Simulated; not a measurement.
DFT, PBE, plane waves, the program's default PAW files: cubic perovskite SrTiO3, atoms displaced (Sr8Ti8O24), 40 atoms. Basis and mesh were picked for this test and aren't claimed converged.

* **cell**: 7.81, 7.81, 7.81 Å; 90, 90, 90°
* **distance to the nearest atom**: 1.87 to 2.71 Å
* **task**: single point
* **k mesh**: 2×2×2
* **hamiltonian.xc**: pbe
* **kind of files**: paw
* **scf.occupations.method**: fixed
* **output.forces**: true
* **memory maximum (--max-ram)**: 200GiB
* **k-point pools (--kpoint-pools)**: 1
* **eigensolver slots (--slots)**: 1
* **accuracy**: medium (default)
* **basis.precision**: auto (default)
* **basis.xc_grid**: 2 (default)
* **scf.eigensolver.kind**: auto (default)
* **scf.mixing.algorithm**: auto (default)
* **scf.mixing.preconditioner**: auto (default)
* **scf.convergence.dr2_threshold**: 4.7638e-07 (default)
* **scf.lower_state_search**: light (default)
* **k-points after symmetry**: 8
* **bands at the start**: 200
* **electrons**: 320
* **plane waves at Γ**: 9315
* **cutoff (eV)**: 420
* **FFT grid**: 54×54×54
* **symmetry operations**: 1

It runs on a single node (Arm Neoverse V2, 96 cores on 1 socket, no SMT, 1 L3 cache group; 94 cores' worth of CPU time may be used).

Run on 88 threads, it takes 2.9 s from launch to exit:

```bash
OMP_NUM_THREADS=88 DFT_TIMINGS=1 dft run --backend cpu --threads 88 --kpoint-pools 1 --slots 1 --max-ram 200GiB --events-out run.ndjson --runs-dir run.runs --progress --plain run.yaml
```

From its output:

```
precision: basis.precision auto
Crystal: 40 atoms, lattice volume = 476.380 Å³
Basis set: ecut = 420 eV, 9315 PW (Γ), exchange–correlation on 108×108×108 points (8 copies of the dense FFT grid, shifted against one another)
Bands: 200, of which v1, the nominal top of the filled ones, is band 160 counted from 1 (159 counted from 0)
Symmetry: 1 space group operations
k-points: 8
Initial density: superposition of atomic densities (neutral atoms: chi_scale 0, normalization atom), corrected by the library's trained network
Initial wavefunctions: pseudopotential atomic-orbital guess
Eigensolver: davidson (1 slots)
Real-arithmetic eigensolve: used at every k-point from the start
Memory: 4.53 GiB modelled of 181.82 GiB budget (scf loop, 2 %)
Memory: 3.03 GiB modelled of 181.82 GiB budget (cold-start seed, 2 %)
Memory: 3.89 GiB modelled of 181.82 GiB budget (energy derivatives, 2 %)
all-band conjugate gradients solve this SCF's bands
preconditioner: auto → Resta
...
── phase timings ───────────────────────
phase                  total
diag                  2.144s
complement_search     0.183s
density               0.092s
forces                0.075s
potential             0.042s
mixing                0.007s
xc_out                0.002s
energy                0.001s
energy_assemble       0.001s
paw_out               0.001s
fermi                 0.000s
hubbard               0.000s
efg                   0.000s
work_function         0.000s
charged_cell          0.000s
Σ                     2.548s
```

Each time is the median wall time of two to five repeats, run one at a time on the otherwise empty machine; start-up is included. Unless noted, each process is bound to its own block of adjacent cores. Build: release build for Arm (Neoverse V2), one process with threads. Other compilers and libraries give other times. Scratch files lie in a memory file system.

### Question
Read the timing block: which change would cut the largest part, on the same cores and with the result kept within 1.0 meV/atom in energy, 10 meV/Å in forces (largest component)?

### Answer
The largest part is band solves (diag), 75 % of the time. The iterations made 24252 applications of H to a band, on 8 k-points in 1 slot. One change that relieves it (others may too): going from --kpoint-pools 1, --slots 1 to --kpoint-pools auto (default), --slots auto (default), the fastest among the values tried that keep the result: 2.9 s to 1.2 s (2.3× as fast). The largest move is in band solves (diag): 2.1 s to 0.69 s. The band solves carry the change: the iterations make 24252 against 24252 applications of H to a band, at 0.088 against 0.028 ms of diag time each. As resolved by the program: eigensolver slots 1 against 8. These two results differ by: energy equal as printed, forces (largest component) equal as printed. Others tried: --kpoint-pools 1, --slots 4 (1.4 s).

Keys are those of the program.
